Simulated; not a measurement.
**bcc V (0 0 1) on zinc-blende ZnSe (0 0 1) (film strained to the substrate, started from cuts of the bulks and a machine-learned relaxation; slabs Se5Zn6 and V16, which can lie off the formulas)**

A periodic stack without vacuum, bcc V (0 0 1) on zinc-blende ZnSe (0 0 1) (film strained to the substrate, started from cuts of the bulks and a machine-learned relaxation; slabs Se5Zn6 and V16, which can lie off the formulas): substrate slab Se5Zn6, film V16, surface cells [[1, 0], [1, 1]] and [[-1, 1], [-1, -1]], film strained by -4.3 and -4.3 %, outermost planes Zn/Zn and V/V as cut, which need not be the usual terminations and can put a slab off its formula.

The start was prepared with a machine-learned potential, and the result is one local minimum, with the in-plane cell held and forces under 0.04 eV/Å; the film can end far from its bulk form.

Calculation: PBE (plane waves to 420 eV, PAW). Scalar-relativistic, without spin–orbit coupling; the runs are not spin-polarised; PBE gaps are too small against experiment. Its k-point mesh 8×8×1, Fermi–Dirac width 0.05 eV.

```
Property                                                                                                                                                                              Value
-------------------------------------------------------------------------------  ----------------------------------------------------------------------------------------------------------
interface area                                                                                                                                                                      16.5 Å²
period                                                                                                                                                                              29.20 Å
heights between the nearest atoms of the two slabs at the two interfaces                                                                                                    1.87 and 1.85 Å
V–Zn contacts across the interfaces within 1.22 times the sum of covalent radii                                                                                              8, mean 2.79 Å
estimate of the barrier                                                          withheld, since the Fermi level falls at or inside a band of the host, which a slab this thin can't settle
```

```xyz
27
Lattice="4.0551 -0.0006 -0.0324 0.0006 4.0526 0.1789 0.0907 1.3073 29.2834" Properties=species:S:1:pos:R:3 pbc="T T T"
Se     3.6771     2.5403     2.5037
Se     3.7204     2.2810     8.2460
Se     1.6692     0.3814     5.3072
Se     3.7774     2.0329    13.9902
Se     1.7150     0.1282    11.0384
Zn     3.6849     0.4506     3.8600
Zn     1.6415     2.4835     1.0353
Zn     3.7302     0.1912     9.5880
Zn     1.6815     2.3434     6.8312
Zn     3.6541    -0.0535    15.3841
Zn     1.7411     2.0909    12.5593
V      1.6524     1.8582    18.9238
V      3.7038     3.8870    19.0263
V      1.7593     3.9118    17.5609
V      3.6030     1.9084    17.3402
V      1.6719     1.7281    22.0828
V      3.7083     3.7575    22.1356
V      1.6810     3.8297    20.5632
V      3.6899     1.8041    20.4645
V      1.6946     1.6405    25.2180
V      3.7241     3.6852    25.2855
V      1.6848     3.6937    23.7294
V      3.7127     1.6563    23.6200
V      1.7066     1.9096    28.2518
V      3.7561     3.9154    28.4553
V      1.7097     3.7417    26.8459
V      3.7316     1.7010    26.7714
```
